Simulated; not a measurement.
Given:

```
CELL_PARAMETERS angstrom
      2.53895     0.00000     0.00000
     -1.26947     2.19879     0.00000
      0.00000     0.00000     6.18978
ATOMIC_POSITIONS crystal
  Ti 0.00000 0.00000 0.00000
  Co 0.33333 0.66667 0.34724
  Co 0.66667 0.33333 0.65276
```

Spin-polarised, with starting moments of sign Ti0 Co+ Co+.

Method: PBEsol-D3(BJ)/PAW, no spin-orbit coupling. Settings: 21×21×8 k-points, 0.05 eV Fermi–Dirac smearing.

**Question.** Estimate the band gap.

**Answer.** Zero.

**Question.** What largest site moment does the calculation give?

**Answer.** 1.2 μB.

The magnetic state is the one reached from the starting moments; the real material's order can differ, and small cells can't hold many antiferromagnetic ones. No phonon test of stability was made. The cell was made from TiTe2 by this change: Te → Co; the result is a hypothetical phase, not in the database extracts checked. TiCo2 changed shape or symmetry markedly on relaxing and may have left the parent's structure type.
